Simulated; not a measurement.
End structure of CO on the 1x1 (10-10) surface of wurtzite GaN (cut with top plane Ga + N), one in a 2x1 cell, started at the site 'hollow Ga':

```yaml
crystal:
  lattice:
    - [6.43695, 0.00000, 0.00000]
    - [0.00000, 5.24310, 0.00000]
    - [0.00000, 0.00000, 28.50000]
  atoms:
    - { symbol: Ga, position: [0.25000, 0.02811, 0.34683] }
    - { symbol: Ga, position: [0.75000, 0.02811, 0.34683] }
    - { symbol: N, position: [0.25000, 0.37330, 0.33765] }
    - { symbol: N, position: [0.75000, 0.37330, 0.33765] }
    - { symbol: Ga, position: [0.00000, 0.49269, 0.36591] }
    - { symbol: Ga, position: [0.50000, 0.49269, 0.36591] }
    - { symbol: N, position: [0.00000, 0.86834, 0.36879] }
    - { symbol: N, position: [0.50000, 0.86834, 0.36879] }
    - { symbol: Ga, position: [0.00000, 0.00004, 0.43656] }
    - { symbol: Ga, position: [0.50000, 0.00004, 0.43656] }
    - { symbol: N, position: [0.00000, 0.37432, 0.43473] }
    - { symbol: N, position: [0.50000, 0.37432, 0.43473] }
    - { symbol: Ga, position: [0.25000, 0.49484, 0.46645] }
    - { symbol: Ga, position: [0.75000, 0.49484, 0.46645] }
    - { symbol: N, position: [0.25000, 0.87236, 0.46737] }
    - { symbol: N, position: [0.75000, 0.87236, 0.46737] }
    - { symbol: Ga, position: [0.25021, 0.99856, 0.53226] }
    - { symbol: Ga, position: [0.75034, 0.99800, 0.53268] }
    - { symbol: N, position: [0.25031, 0.37323, 0.53177] }
    - { symbol: N, position: [0.75037, 0.37430, 0.53223] }
    - { symbol: Ga, position: [0.00326, 0.49895, 0.56353] }
    - { symbol: Ga, position: [0.49749, 0.49888, 0.56351] }
    - { symbol: N, position: [0.00285, 0.87412, 0.56406] }
    - { symbol: N, position: [0.49772, 0.87407, 0.56401] }
    - { symbol: Ga, position: [0.99344, 0.99576, 0.62981] }
    - { symbol: Ga, position: [0.50776, 0.99563, 0.62970] }
    - { symbol: N, position: [0.00253, 0.37211, 0.62906] }
    - { symbol: N, position: [0.49858, 0.37202, 0.62901] }
    - { symbol: Ga, position: [0.25059, 0.45142, 0.66887] }
    - { symbol: Ga, position: [0.75048, 0.52398, 0.65065] }
    - { symbol: N, position: [0.25037, 0.88295, 0.66516] }
    - { symbol: N, position: [0.75046, 0.87079, 0.65954] }
    - { symbol: C, position: [0.25244, 0.05847, 0.70382] }
    - { symbol: O, position: [0.25636, 0.00470, 0.74468] }
```

Slab: 34 atoms, 9.3 Å thick at the start under the adsorbate (thin: gaps and levels are the slab's own); k 3x4x1, smearing 0.01 eV, dipole-corrected; 16 atoms held, the rest relaxed; no symmetry held; no spin, no spin-orbit, no U. At the end it is bonded to Ga + N. In D3-corrected PBE it is, or lies within 0.03 eV of, the lowest of the starts that converged.

A negative adsorption energy means that the adsorbate is more stable on the surface than in its reference.

Predict the change of the step from the bottom to the top vacuum level, against the clean slab from PBE with D3(BJ) dispersion.

1.49 eV

Predict the adsorption energy against CO(g) from PBE with D3(BJ) dispersion.

-0.94 eV
